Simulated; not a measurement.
## Effective masses and thermopower of GaP (Imm2)

Input:

```yaml
crystal:
  lattice:
    - [0.01920, 2.74448, 2.71001]
    - [2.74448, 0.01920, 2.71001]
    - [2.76368, 2.76368, 0.00000]
  atoms:
    - { symbol: Ga, position: [0.00091, 0.00091, 0.99909] }
    - { symbol: P, position: [0.24909, 0.24909, 0.25091] }
```

The numbers are results of r2SCAN with spin-orbit coupling, rigid bands (plane waves, PAW), not measurements. Condition of this run: uniaxial stress along [110] of -2 GPa (compression positive) (the target of the relaxation). How the cell was made: cell and atoms relaxed with r2SCAN, then loaded as said.

```
Quantity                                                                                                                                                           Value
---------------------------------------------------------------------------------------------------------------------------------------  -------------------------------
band gap                                                                                                                                                         1.70 eV
electron conductivity mass (300 K, dilute)                                                                                               0.25 (x), 0.25 (y), 1.65 (z) mₑ
hole conductivity mass (300 K, dilute)                                                                                                   0.46 (x), 0.46 (y), 0.43 (z) mₑ
effective density of states N_c (300 K)                                                                                                                      1.5e19 cm⁻³
effective density of states N_v (300 K)                                                                                                                      1.1e19 cm⁻³
density-of-states mass, electrons                                                                                                                                0.72 mₑ
density-of-states mass, holes                                                                                                                                    0.58 mₑ
Seebeck coefficient, n-type 1e19 cm⁻³, 300 K                                                                                                                   -264 μV/K
Seebeck coefficient, p-type 1e19 cm⁻³, 300 K                                                                                                                    294 μV/K
best p-type power factor at 300 K for τ = 10 fs (best axis; densities from 1e16 to 1e21 cm⁻³ tried, whether or not they can be reached)     13.2 μW/(cm·K²) at 3e20 cm⁻³
```

Rigid bands; masses and Seebeck coefficients take one relaxation time τ for all states and one kind of carrier; polarons and phonon drag are left out. The masses along x and y come from the diagonal of the conductivity tensor and are equal by symmetry, but x and y aren't principal axes under this stress: in the plane, electrons are lighter along [110] than along [1-10], and holes heavier.
